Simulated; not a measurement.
Band offsets of CdS less InP at a (110) junction, both in the zinc blende type (CdS held in this type, which need not be the stable form) on the lattice of InP, plain interfaces, from a 7/7 superlattice relaxed at PBE. Every level ran on that geometry; hybrids on coarser meshes.

Values marked by level come from PBE (plane waves to 420 eV, PAW); r2SCAN (plane waves to 500 eV, PAW); HSE06 (plane waves to 420 eV, PAW). Geometries and values that name no level are of the first. Scalar-relativistic, without spin–orbit coupling; PBE gaps are too small against experiment. Its k-point mesh 6×4×1, Fermi–Dirac width 0.01 eV. HSE06 ran on meshes of its own (5×4×5, 4×3×1); its edges and gaps are taken over the mesh and over extra points off it, mostly where PBE has its edges.

```
level                     valence offset (eV)  conduction offset (eV)  alignment
------------------------  -------------------  ----------------------  ---------
PBE                                     -0.71                   -0.15    type II
r2SCAN                                  -0.78                   -0.20    type II
HSE06 edges, PBE line-up                  ___                     ___        ___
HSE06                                     ___                     ___          –
```

What belongs in the gaps?


- HSE06 edges, PBE line-up, valence offset (eV): -0.94
- HSE06 edges, PBE line-up, conduction offset (eV): -0.12
- HSE06 edges, PBE line-up, alignment: type II
- HSE06, valence offset (eV): -0.95
- HSE06, conduction offset (eV): -0.13

Against the last row, PBE's valence offset differs by +0.24 eV and its conduction offset by -0.02 eV (PBE less that row).
